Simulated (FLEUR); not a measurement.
Worked example: self-consistent single point of ZrZn (Pm-3m, 2 atoms in the cell) in FLEUR.

Method: PBEsol, all-electron FLAPW (FLEUR), scalar-relativistic valence with spin-orbit coupling in second variation in FLEUR.

```
CELL_PARAMETERS angstrom
      3.26049     0.00000     0.00000
      0.00000     3.26049     0.00000
      0.00000     0.00000     3.26049
ATOMIC_POSITIONS crystal
  Zr 0.50000 0.50000 0.50000
  Zn 0.00000 0.00000 0.00000
```

Reference input (self-consistent single point, DFT, PBEsol, all-electron FLAPW (FLEUR), scalar-relativistic valence): Kmax = 4 1/bohr; GmaxXC = 20 1/bohr; xcFunctional = PBEs; jspins = 1; l_soc = F; mode = hist; fermiSmearingEnergy = 0.00367493 Htr; mesh (inpgen div1-3) = 7 7 7; inpgen gamma flag = false; Gmax = 20 1/bohr; numbands = 0; maxIterBroyd = 40. This run's input differs from it in these lines:

```diff
@@ -16,2 +16,3 @@
 &kpt div1=7 div2=7 div3=7 /
+&soc 0.0 0.0 /
 &end /
@@ -29,5 +30,5 @@
       <magnetism jspins="1"/>
-      <soc l_soc="F" theta="0.0" phi="0.0" spav="F"/>
+      <soc l_soc="T" theta="0.0" phi="0.0" spav="F"/>
       <expertModes spex="0" secvar="F"/>
-      <geometryOptimization l_f="T" forcealpha="1.0" forcemix="BFGS" epsdisp="0.00001" epsforce="0.00001"/>
+      <geometryOptimization l_f="F" forcealpha="1.0" forcemix="BFGS" epsdisp="0.00001" epsforce="0.00001"/>
       <ldaU l_linMix="F" mixParam="0.05" spinf="1.0"/>
```

Output, abridged:

```
 Iteration:     1   Distance:      13.59852436 me/bohr^3
 Iteration:     2   Distance:      10.47161834 me/bohr^3
 Iteration:     3   Distance:       4.17302774 me/bohr^3
 Iteration:     4   Distance:       5.93152299 me/bohr^3
 Iteration:     5   Distance:       1.09329017 me/bohr^3
   [... 7 lines left out ...]
 Iteration:    13   Distance:       0.00005592 me/bohr^3
 Iteration:    14   Distance:       0.00007573 me/bohr^3
 Iteration:    15   Distance:       0.00001168 me/bohr^3
 Iteration:    16   Distance:       0.00000195 me/bohr^3
 Run finished successfully
 Stop message:
   all done

[file out, last iteration]
             iter=     16
[...]
          total density-effective poten   -8.6938828936E+03
          total charge density-energy d   -1.8256849595E+02
 Updated energy parameters for spin:           1
[...]
 fermi energy and band-weighting factors:
   [... 10 lines left out ...]

[...]
FERMIE:
          first approx. to ef    (T=0)  :   0.391284 htr   (energy of the highest occ. eigenvalue)
          number of occ. states  (T=0)  :       1664
          first approx. to seigv (T=0)  : -53.867170 htr
          sum of weights of occ. states :  32.000000
          sum of semicore charge        :   0.000000 e
FERHIS:  Fermi-Energy by histogram:
          bandgap                     :   0.008658 htr
   [... lines left out ...]
          charge neutrality (T=0)     :   0.000000    (zero if the highest occ. eigenvalue is "entirely" occupied)
     EF_NEWTON:  Adjust Fermi-Energy by Newton-Method.
 Direct bandgap for spin            1 :    1.6340234293347577E-002  Htr
 ---->    free energy=                     -5391.9280812859 htr
   [... lines left out ...]
 TOTAL FORCE FOR ATOM TYPE=  2  X=  0.000   Y=  0.000   Z=  0.000
                       FX_TOT= 0.000000 FY_TOT= 0.000000 FZ_TOT= 0.000000
No new postions, force convergence required= 0.00001; max force distance= 0.00000
---->    distance of charge densities for spin  1                 it=   16:     0.000002 me/bohr**3
GENERALIZED ANDERSON MIXING: alpha=   0.05000 History-length=15
     ******* it= 16  is completed********
```

The run converged in 16 iterations. ZrZn is a metal: the "bandgap" in the log is only the spacing between the highest filled and lowest empty levels at the sampled points of the coarse 7 × 7 × 7 mesh, not a real band gap. Against the reference run this spacing stays at 0.236 eV.

The starting cell comes from a database of computed structures (which also holds hypothetical and non-ambient phases and stackings), without a prior relaxation at this level. Its lattice was rescaled by a random factor within 2.5 % of one. Values depend on the basis (sphere radii, cutoffs, local orbitals), which need not be converged.

Cost on one core of a shared machine: roughly 80 s.
